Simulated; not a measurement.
TiBr3 (P-1, No. 2) was calculated with r²SCAN+rVV10 (plane waves, PAW).

Settings: plane-wave cutoff 500 eV, 8×8×6 k mesh (along the axes of the cell as run), Fermi–Dirac smearing 0.05 eV, ferromagnetic order (both Ti moments parallel, 2 μB per cell), scalar-relativistic PAW data made under PBE.

Cell (relaxed at this level):

```cif
data_Br6Ti2
_chemical_formula_sum 'Ti2 Br6'
_space_group_name_H-M_alt 'P-1'
_space_group_IT_number 2
_space_group_name_Hall '-P 1'
_cell_length_a 6.41991
_cell_length_b 6.55165
_cell_length_c 7.18133
_cell_angle_alpha 63.527
_cell_angle_beta 63.939
_cell_angle_gamma 60.665
loop_
_atom_site_label
_atom_site_type_symbol
_atom_site_symmetry_multiplicity
_atom_site_Wyckoff_symbol
_atom_site_fract_x
_atom_site_fract_y
_atom_site_fract_z
_atom_site_occupancy
Ti1 Ti 2 i 0.66261 0.17432 0.00065 1
Br1 Br 2 i 0.27040 0.42024 0.24173 1
Br2 Br 2 i 0.43464 0.23000 0.75968 1
Br3 Br 2 i 0.91655 0.06983 0.24016 1
```

Problem. Predict the band gap.

Solution. 
- band gap = 0.46 eV (on the SCF k mesh)

Note: the magnetic order was assumed, not searched for or taken from measurement.

Spin–orbit coupling is not included.

The computed numbers hold no vibrational or temperature effects.

The program is a quantum-chemistry and plane-wave code.
